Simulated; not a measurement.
The reference is Cs in the fcc (Cu type) structure (space group Fm-3m, No. 225; a = 7.5772 Å; relaxed with 0.1 eV smearing).

All numbers come from plane-wave PAW DFT at the PBEsol level (unnamed code 420 eV), no spin-orbit coupling.

For the base:

* **Pressure**: 0.0 GPa

Now apply this change: the cell is scaled by 1.0118 in all directions, atoms relaxed at fixed cell.

What does the calculation give for the energy relative to the base and pressure after the change?

The energy increases by 0.8 meV/atom; the pressure falls from 0.00 GPa to -0.06 GPa, a small change because Cs is very soft.

The cells carry an imposed strain or load. No phonon test of stability was made. All final runs are without spin polarisation. This is not the structure that Cs has at room temperature and ambient pressure.
